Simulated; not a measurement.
Step 2 of the relaxation of B on the Zr site in polar orthorhombic ZrO2, charge 0: positions (Å) and forces (eV/Å). Level of theory: PBE, PAW (plane waves to 420 eV). 2×2×2 shifted k-points, spin-polarised from a moment of 1 μB. The relaxation began from the geometry relaxed at the charge before, with small random moves.

```
96
Lattice="10.6476 0.0000 0.0000 0.0000 10.1959 0.0000 0.0000 0.0000 10.2564" Properties=species:S:1:pos:R:3:forces:R:3 pbc="T T T"
B     -0.4955     0.8014     2.1900    0.7770    0.6084    0.8982
Zr     2.4812     1.4299     3.8370    0.1788   -0.2177    0.0408
Zr     2.7999     3.7158     1.2562    0.0910    0.0995    0.4062
Zr     5.1592     3.7577     3.8770   -0.1096    0.0130    0.0869
O      0.5204     0.3890     3.1497   -0.4850    0.2563   -0.3732
O      1.3959     2.9466    -0.0628    0.0517   -0.2089    0.0180
O      1.5116     2.8355     2.6696    0.0620    0.0385   -0.1370
O      2.0506     0.2469     0.4252   -0.0831    0.0166    0.1981
O      3.4172     4.7918     3.1709    0.0103    0.0136   -0.1049
O      3.9368     2.3408     0.0422   -0.0064    0.0087    0.0357
O      4.1175     2.3887     2.6066    0.1496   -0.0546   -0.1750
O      4.5999     4.7981     0.5317   -0.0122   -0.0559    0.0729
Zr     0.1825     1.3683     6.4178   -0.0417   -0.1732    0.1255
Zr     2.4854     1.3590     9.0717   -0.0863    0.2424   -0.2795
Zr     2.8342     3.7283     6.4675    0.0700    0.1628   -0.0946
Zr     5.1850     3.7582     8.9979   -0.0355    0.1453   -0.1177
O      0.7397     0.3255     8.2409    0.1032    0.0685   -0.0833
O      1.2207     2.7219     5.1709   -0.0838    0.0271   -0.0558
O      1.4402     2.7044     7.7015    0.1239   -0.0721   -0.1424
O      1.9182     0.2912     5.6132   -0.0548    0.0903   -0.0373
O      3.4002     4.7948     8.2666    0.0324   -0.0729   -0.0216
O      3.8386     2.3723     5.1567    0.0693    0.0247    0.0376
O      4.1508     2.4152     7.7245   -0.1099    0.0281    0.0696
O      4.6254     4.7723     5.7036   -0.0014   -0.0211    0.0100
Zr     0.1757     6.4707     1.3351    0.0303   -0.1410    0.0399
Zr     2.4966     6.4421     3.8928   -0.0488   -0.0853   -0.0142
Zr     2.8002     8.8782     1.3320   -0.0088   -0.3239   -0.0121
Zr     5.1415     8.8123     3.8827    0.0418    0.1211    0.1667
O      0.7263     5.4409     3.1556   -0.0288    0.0224    0.0729
O      1.1816     7.8548     0.0747   -0.0770    0.0901   -0.1692
O      1.4196     7.8698     2.6544    0.0921    0.0006   -0.0319
O      1.9775     5.5141     0.6369    0.0152    0.1164    0.0034
O      3.3320     9.8906     3.1177    0.0016    0.0038   -0.0484
O      3.8652     7.5100     0.0326    0.0390    0.0624    0.1533
O      4.1224     7.4457     2.6266   -0.0884    0.1466   -0.1780
O      4.6513     9.8717     0.5627   -0.0906   -0.0492    0.1389
Zr     0.1601     6.3680     6.4660    0.0790   -0.0502    0.1852
Zr     2.5196     6.4606     9.0393   -0.0680   -0.1826   -0.0427
Zr     2.8346     8.8658     6.4550    0.0777    0.0572   -0.0796
Zr     5.1789     8.8468     9.0089   -0.0228    0.1207   -0.2202
O      0.7431     5.4215     8.2947    0.0356    0.1045   -0.0377
O      1.1737     7.7753     5.2119    0.0038   -0.0314    0.0460
O      1.4807     7.8318     7.7631   -0.0271    0.0778    0.0421
O      1.9709     5.4193     5.7341   -0.0818    0.0615   -0.0732
O      3.4445     9.9123     8.1919   -0.0521   -0.0004    0.0179
O      3.8484     7.4839     5.1762    0.0493    0.0637    0.0486
O      4.1497     7.4820     7.7312    0.0013   -0.0013    0.0562
O      4.6040     9.8797     5.6715    0.0429   -0.0733    0.0079
Zr     5.4948     1.3819     1.3109   -0.0714    0.1085    0.0898
Zr     7.7548     1.3370     3.9257    0.0144   -0.0936    0.0804
Zr     8.1339     3.7484     1.2598    0.2194   -0.0374   -0.0282
Zr    10.5483     3.6615     3.7926   -0.1347    0.2065   -0.0759
O      6.0221     0.3074     3.1461   -0.0271    0.1147   -0.1225
O      6.5041     2.7405     0.0299    0.0820   -0.0652    0.1846
O      6.8083     2.7166     2.6015   -0.0807   -0.1243   -0.0534
O      7.2813     0.3461     0.5938    0.0220   -0.0052   -0.0196
O      8.7596     4.6251     3.1109   -0.0961    0.1027    0.0727
O      9.0785     2.5477    -0.0969   -0.0198    0.1319    0.0074
O      9.5174     2.0516     2.4939   -0.0446   -0.5956   -0.0180
O      9.9341     4.8172     0.5720   -0.0038    0.1778   -0.0794
Zr     5.4716     1.3535     6.4773    0.0228   -0.1259   -0.0613
Zr     7.8561     1.4137     8.9942   -0.0251   -0.2859   -0.1402
Zr     8.1934     3.7399     6.4151   -0.0428    0.0608    0.0872
Zr    10.5236     3.6906     9.0394   -0.2584    0.0147    0.1781
O      6.0680     0.3415     8.2792   -0.0044    0.0315   -0.0059
O      6.5058     2.7002     5.1733    0.0743   -0.0709   -0.0549
O      6.8131     2.7634     7.7247   -0.1057   -0.0498    0.0040
O      7.2691     0.3395     5.7710   -0.0012    0.0466   -0.0244
O      8.7497     4.8479     8.1670    0.0245   -0.0198    0.0555
O      9.2099     2.3517     5.1022    0.0202   -0.0055   -0.0613
O      9.4500     2.3621     7.6744    0.0588    0.0414    0.0240
O      9.9682     4.7311     5.6507   -0.0239   -0.0899   -0.0953
Zr     5.4660     6.4713     1.2968    0.0474   -0.1228    0.1300
Zr     7.8348     6.3933     3.8733   -0.0650   -0.0954   -0.0963
Zr     8.1251     8.8759     1.4022   -0.1721   -0.1356    0.0812
Zr    10.4687     8.7421     3.9582   -0.0188   -0.0833    0.0351
O      6.0920     5.4023     3.0940   -0.0163   -0.0171   -0.0523
O      6.5206     7.8169     0.0456    0.0511    0.1135    0.0273
O      6.7751     7.8011     2.6174   -0.0109    0.0472   -0.1531
O      7.2800     5.4424     0.5407    0.0226   -0.0307    0.0200
O      8.5973     9.7439     3.3599    0.1629    0.0919   -0.0023
O      9.2075     7.6559     0.0714    0.0304    0.0270   -0.0058
O      9.4111     7.4071     2.6447    0.0566    0.0513    0.0709
O      9.9008    10.1454     1.1580   -0.1572   -0.1722   -0.4131
Zr     5.5017     6.4552     6.4536   -0.0166   -0.1334   -0.0728
Zr     7.8621     6.4870     9.0272    0.1274   -0.1724   -0.1791
Zr     8.1771     8.8427     6.4586   -0.0918    0.0975    0.0511
Zr    10.5587     8.8273     8.9373    0.0602   -0.0814    0.2028
O      6.0892     5.4465     8.2501   -0.0050    0.0753    0.0818
O      6.5321     7.8042     5.1571   -0.0038   -0.0112    0.0636
O      6.8324     7.8300     7.7337   -0.1033   -0.0028    0.1072
O      7.2675     5.3943     5.6533    0.0243    0.0233   -0.0297
O      8.7704     9.8702     8.3558   -0.0995    0.0307    0.0101
O      9.1740     7.4166     5.2088    0.1325    0.1409   -0.0627
O      9.4919     7.4878     7.7534   -0.0122   -0.0135   -0.0658
O      9.9526     9.8246     5.7883   -0.0660   -0.1726   -0.1400
```

The cell's energy here lies 0.21 eV above the relaxed end, reached after 14 steps.
